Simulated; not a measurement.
CdI2 (P6₃mc, No. 186, 6 atoms in the cell; start mp-28248; the 4H polytype, a measured phase of this layered compound): properties by level of theory

| level (code) | lattice parameter a (Å) | lattice parameter c (Å) |
|---|---|---|
| LDA | 4.164 | 13.308 |
| PBE | 4.330 | 15.497 |
| PBEsol | 4.221 | 13.950 |
| PBE-D3(BJ) | 4.242 | 13.657 |

Caveats: the relaxation could not lower the start's symmetry, so the cell can be a saddle point above a distorted one (LDA, PBE, PBEsol, PBE-D3(BJ)). The program's density-functional and Hartree–Fock values are scalar-relativistic unless marked +SOC, with PAW data made under PBE.

The computed numbers hold no vibrational or temperature effects.

A start named mp-… is a Materials Project structure, which need not be a measured phase.

The program is an electronic-structure code.
